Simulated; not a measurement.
## A computed series for SnTe: response to strain

Start from SnTe in the rock salt structure (space group Fm-3m, No. 225; a = 6.4093 Å). Axes: x, y, z lie along the cube axes.

Strains are applied to the cell and any free atomic positions relax; under biaxial strain the out-of-plane vector relaxes too.

Levels (PAW, earlier PAW set): PBE (420 eV, no spin-orbit coupling); r2SCAN (500 eV, no spin-orbit coupling).

The base cell above is that of PBE; each level relaxes its own structures.

Notes on the quantities. energy relative to the base: free energy F.

```csv
case,"energy relative to the base, PBE","energy relative to the base, r2SCAN"
"biaxial strain +3.11 %, plane normal [001], relaxed out of plane",+21 meV/atom,+22 meV/atom
"biaxial strain −4.05 %, plane normal [110], relaxed out of plane",+32 meV/atom,+34 meV/atom
"biaxial strain +0.19 %, plane normal [110], relaxed out of plane",+0.1 meV/atom,+0.1 meV/atom
uniaxial strain ε_zz = −4.03 %,+23 meV/atom,+24 meV/atom
tensor shear ε_xz = +0.39 %,+0.1 meV/atom,+0.1 meV/atom
```

The two levels differ by at most about 2.2 meV/atom. They put the cases in the same order.

A biaxial case was relaxed in a doubled cell and then solved in the primitive one. Whether these cells are dynamically stable was not tested. All final runs are without spin polarisation.
